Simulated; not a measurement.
Base system: Cr2FeS4 (space group C2/m, No. 12; ferromagnetic; a cell from a computed database, its experimental status unchecked).

```
Cr2FeS4
1.0
    5.80892    -1.52587     0.00000
    5.80892     1.52587     0.00000
   -2.36302     0.00000     5.12294
Cr Fe S
2 1 4
Direct
  0.73841   0.73841   0.68353
  0.26159   0.26159   0.31647
  0.00000   0.00000   0.00000
  0.63965   0.63965   0.97822
  0.36035   0.36035   0.02178
  0.89855   0.89855   0.56502
  0.10145   0.10145   0.43498
```

Cartesian axes are those of the cell as printed.

Method: PBEsol, scalar-relativistic without spin-orbit coupling.

Base values:

The volume per atom comes out as 12.97 Å³ and the magnetic state is ferromagnetic, in a low-spin form: Fe carries about 0.8 μB and Cr almost nothing.

One thing is altered: uniaxial stress, 8 GPa compression along z, with the cell and atoms free to relax against it.

**Question.** Predict the new volume per atom.

**Answer.** The volume per atom shrinks by 0.248 Å³ to 12.73 Å³.

**Question.** Estimate the effect on the magnetic state.

**Answer.** The magnetic state goes from ferromagnetic to non-magnetic.

**Question.** How does this affect the energy relative to the base?

**Answer.** The energy goes up by 9.1 meV/atom.

The magnetic state is the one reached from the starting moments; the real material's order can differ, and small cells can't hold many antiferromagnetic ones. Without a gap, meshes like the base's 12×12×7 leave anisotropic stresses uncertain by several tenths of a GPa, and small strain energies with them. Load acts through the strain it causes; cell and atoms are relaxed under it. Beyond what the load breaks, stability against distortions was not tested. The base was started with 4 μB on each Cr and Fe and fell to the low-spin state. Cr in sulfides usually carries a large local moment, so a high-spin state with a larger volume may lie lower; the changes given here hold for the low-spin state only.
